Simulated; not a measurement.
ZnCu2SnS4: response to strain

Start from ZnCu$_{2}$SnS$_{4}$ (space group I-4, No. 82; a = 5.3175 Å, c = 10.6431 Å). Axes: x, y, z lie along a, b, c of the conventional cell.

Strains are applied to the cell and any free atomic positions relax.

Level of theory: LDA (PAW, no spin-orbit coupling).

Notes on the quantities. energy relative to the base: free energy F.

| case | energy relative to the base | volume per atom | band gap |
|---|---|---|---|
| base | 0 meV/atom | 18.81 Å³ | 0.14 eV |
| uniaxial strain ε_zz = −3.00 % | +6.3 meV/atom | 18.24 Å³ | 0.18 eV |
| uniaxial strain ε_zz = −2.25 % | +3.5 meV/atom | 18.39 Å³ | 0.17 eV |
| uniaxial strain ε_zz = −1.50 % | … | 18.53 Å³ | … |
| uniaxial strain ε_zz = −0.75 % | +0.4 meV/atom | 18.67 Å³ | 0.15 eV |

Task: What belongs in the blanks?

Result: 
- uniaxial strain ε_zz = −1.50 %, energy relative to the base: +1.5 meV/atom
- uniaxial strain ε_zz = −1.50 %, band gap: 0.16 eV

Stability against distortions was not tested. All final runs are without spin polarisation. A zero or small gap of ZnCu2SnS4 can be the functional's error rather than a property of the material.
